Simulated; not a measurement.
Worked sum: formation energy of the neutral V_Al in AlP (zinc blende, F-43m)

Subject: the formation energy of the neutral V_Al in AlP (zinc blende, F-43m). Reaction: 32 AlP (zinc blende) → cell A + Al (fcc).

A: a supercell of 64 sites of AlP (zinc blende, F-43m) with one empty Al site amid 4 P; an odd number of electrons; spin state with PBE: parallel moments, net moment 2.9 μB a cell.

Setting: static, neutral cells (PAW) whose structures rest at the PBE level. The program runs with its default PAW set. Other levels take these structures. The lattices are those relaxed with PBE, so at other levels the solids can be strained, which adds to the spread. Larger cells are relaxed from a start prepared with the learned potential CHGNet till forces fall under 0.03 eV/Å, which some starts already meet. A dispersion term (D3(BJ), or D4 for r2SCAN) was computed beside these levels and is taken off wherever the name lacks it. Spin states are those reached from the starting moments, not proven ground states. Mesh and cell size may move defect energies by 0.1 eV or more. The value holds for the reservoirs listed; other chemical potentials shift it.

Total energies of the cells in eV, at zero smearing width. They compare only within one column; the weights balance every element.

```tsv
cell	atoms	weight	r2SCAN	r2SCAN+D4
A: AlP:V_Al	63	+1	-41088.10870	-41095.29467
Al (fcc)	1	+1	-540.40590	-540.52430
AlP (zinc blende)	64	−1	-41634.02502	-41641.40487
```

r2SCAN: (-41088.10870) + (-540.40590) − (-41634.02502) = 5.510 eV.

r2SCAN+D4: (-41095.29467) + (-540.52430) − (-41641.40487) = 5.586 eV.

What follows from the r2SCAN value: With the reservoirs of the reaction as written, and without entropy terms or charged states, the share of sites that hold the defect in equilibrium is exp(−5.51 eV/k_BT) = 1.7×10^-28 at 1000 K.
